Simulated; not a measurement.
Start from an 18-atom supercell of BaF₂ in the fluorite structure (space group Fm-3m, No. 225; a = 6.2464 Å) at its relaxed geometry.

(Cell as relaxed with PBE.)

Levels (PAW): PBE (420 eV, no spin-orbit coupling); r2SCAN (500 eV, scalar-relativistic without spin-orbit coupling).

Each level relaxes its own structure.

One thing is altered: a neutral F interstitial (started 2.18 Å from the nearest host atom), atoms relaxed at fixed cell, starting from a slightly rattled geometry.

```json
[
 {"quantity": "pressure", "PBE": "0.4 GPa", "r2SCAN": "0.8 GPa"},
 {"quantity": "largest displacement of a host atom from its site in the perfect cell", "PBE": "0.15 Å", "r2SCAN": "0.15 Å"},
 {"quantity": "gap of the supercell", "PBE": "zero", "r2SCAN": "1.00 eV"},
 {"quantity": "final site of the added atom", "PBE": "6 Ba at 3.00–3.09 Å (octahedral)", "r2SCAN": "6 Ba at 2.80–3.45 Å"}
]
```

PBE's pressure lies 0.47 GPa below r2SCAN's; they disagree on the gap of the supercell; they disagree on the final site of the added atom; the two agree on the largest displacement of a host atom from its site in the perfect cell. Neither level is exact; r2SCAN is the comparison here, not a measurement.

BaF₂ itself is non-magnetic, but the neutral F atom brings an odd electron, so the defect runs were spin-polarised; other spin states of the defect were not ruled out. The cell is small, so the values are those of an ordered compound at a high defect concentration; dilute-limit values will differ. The mesh was chosen for an insulator and is coarse for the gapless case.
